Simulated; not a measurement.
Start from InSe in the beta-GaS type structure (space group P6_3/mmc, No. 194; a = 4.0320 Å, c = 16.7626 Å; layered, stacked along the Cartesian z axis).

(Cell as relaxed with PBE-D3(BJ).)

Levels (PAW, earlier PAW set): PBE-D3(BJ) (420 eV, no spin-orbit coupling); r2SCAN+rVV10 (500 eV, no SOC).

Each level relaxes its own structure.

```csv
base,PBE-D3(BJ),r2SCAN+rVV10
volume per atom,29.50 Å³,29.56 Å³
lattice parameter a,4.032 Å,4.016 Å
band gap,0.37 eV,0.85 eV
```

Now apply this change: every Se is replaced by H, then cell and atoms are relaxed.

```
quantity                       PBE-D3(BJ)  r2SCAN+rVV10
-----------------------------  ----------  ------------
c/a ratio                           3.365           [?]
band gap                             zero           [?]
shortest interatomic distance     2.192 Å           [?]
```

Q: Given the PBE-D3(BJ) results, estimate those of r2SCAN+rVV10.

A: 
- c/a ratio, r2SCAN+rVV10: 3.367
- band gap, r2SCAN+rVV10: zero
- shortest interatomic distance, r2SCAN+rVV10: 2.180 Å

PBE-D3(BJ)'s shortest interatomic distance lies 0.012 Å above r2SCAN+rVV10's (0.5 %); the two agree on the band gap. Neither level is exact; r2SCAN+rVV10 is the comparison here, not a measurement.

Stability against distortions was not tested. As relaxed here, InH is a hypothetical phase, not in the database extracts checked. The final runs are not spin-polarised. InH changed shape or symmetry markedly on relaxing and may have left the parent's structure type. The program warned that a D3 coordination switch lies within reach, so dispersion energies are less smooth here.
